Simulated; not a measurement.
Start of a relaxation of zinc blende CdSe, (110) cell, strained to MgSe (CdSe held in this type, which need not be the stable form; held in plane at the lattice of MgSe):

```yaml
crystal:
  lattice:
    - [4.23930, 0.00000, 0.00000]
    - [0.00000, 5.99490, 0.00000]
    - [0.00000, 0.00000, 4.49153]
  atoms:
    - { symbol: Cd, position: [0.00000, 0.00000, 0.00000] }
    - { symbol: Se, position: [0.50000, 0.25000, 0.00000] }
    - { symbol: Cd, position: [0.50000, 0.50000, 0.50000] }
    - { symbol: Se, position: [0.00000, 0.75000, 0.50000] }
```

These are PBE (plane waves to 420 eV, PAW) values and carry that method's errors. No spin–orbit coupling. Its k-point mesh 7×5×7, Fermi–Dirac width 0.01 eV.

Held fixed: cell quantities a, b, angles; free forces relaxed under 0.01 eV/Å.

### Question
What does it relax into, and how much energy is released?

### Answer
The energy falls by 0.029 eV, and the end has space group Imm2, which the start had and the run cannot lower.

```yaml
crystal:
  lattice:
    - [4.23930, 0.00000, 0.00000]
    - [0.00000, 5.99490, 0.00000]
    - [0.00000, 0.00000, 4.52416]
  atoms:
    - { symbol: Cd, position: [0.00000, 0.99284, 0.00000] }
    - { symbol: Se, position: [0.50000, 0.25716, 0.00000] }
    - { symbol: Cd, position: [0.50000, 0.49284, 0.50000] }
    - { symbol: Se, position: [0.00000, 0.75716, 0.50000] }
```
